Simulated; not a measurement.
**A computed series for InBi: response to strain**

The reference is InBi (space group P4/nmm, No. 129; a = 4.922 Å, c = 4.860 Å; relaxed with 0.1 eV smearing). Axes: x, y, z lie along a, b, c of the conventional cell.

Strains are applied to the cell and any free atomic positions relax; under biaxial strain the out-of-plane vector relaxes too.

The values are results of DFT with PBE-D3(BJ), PAW potentials and a 420 eV plane-wave cutoff, no SOC, earlier PAW set, not measurements.

Candidates:
(a) isotropic strain +2.04 %
(b) biaxial strain +1.21 %, plane normal [001], relaxed out of plane
(c) isotropic strain −2.69 %

Notes on the quantities. energy relative to the base: free energy F.

Question: Order them by energy relative to the base, lowest first.

Answer: (b) biaxial strain +1.21 %, plane normal [001], relaxed out of plane (+1.3 meV/atom), (a) isotropic strain +2.04 % (+13 meV/atom), (c) isotropic strain −2.69 % (+28 meV/atom)

Whether these cells are dynamically stable was not tested.
